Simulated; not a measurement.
# Response to strain in LiF

Take LiF in the rock salt structure (space group Fm-3m, No. 225) as the base.

```xyz
2
Lattice="0.0000 2.0039 2.0039 2.0039 0.0000 2.0039 2.0039 2.0039 0.0000" Properties=species:S:1:pos:R:3 pbc="T T T"
Li     0.0000     0.0000     0.0000
F      2.0039     2.0039     2.0039
```

Cartesian axes are those of the cell as printed.

Strains are applied to the cell and any free atomic positions relax; under biaxial strain the out-of-plane vector relaxes too.

Method: PBEsol, without spin-orbit coupling.

Notes on the quantities. energy relative to the base: free energy F.

```json
[
 {"biaxial strain, plane normal [001], relaxed out of plane (%)": "-3", "energy relative to the base (meV/atom)": "7.0"},
 {"biaxial strain, plane normal [001], relaxed out of plane (%)": "-2.5", "energy relative to the base (meV/atom)": "4.8"},
 {"biaxial strain, plane normal [001], relaxed out of plane (%)": "-2", "energy relative to the base (meV/atom)": "3.0"},
 {"biaxial strain, plane normal [001], relaxed out of plane (%)": "-1.5", "energy relative to the base (meV/atom)": "?"},
 {"biaxial strain, plane normal [001], relaxed out of plane (%)": "-1", "energy relative to the base (meV/atom)": "0.7"},
 {"biaxial strain, plane normal [001], relaxed out of plane (%)": "-0.5", "energy relative to the base (meV/atom)": "0.2"},
 {"biaxial strain, plane normal [001], relaxed out of plane (%)": "0", "energy relative to the base (meV/atom)": "0.0"}
]
```

Question: Fit ΔE = Aε² + Bε³ (ε in %) to the rows shown and predict the withheld row.

Answer: Least squares on the printed values gives A = 0.697 and B = -0.027 meV/atom (largest residual 0.0 meV/atom); this predicts 1.7 meV/atom, and the run gives 1.6 meV/atom, in agreement.

No phonon test of stability was made.
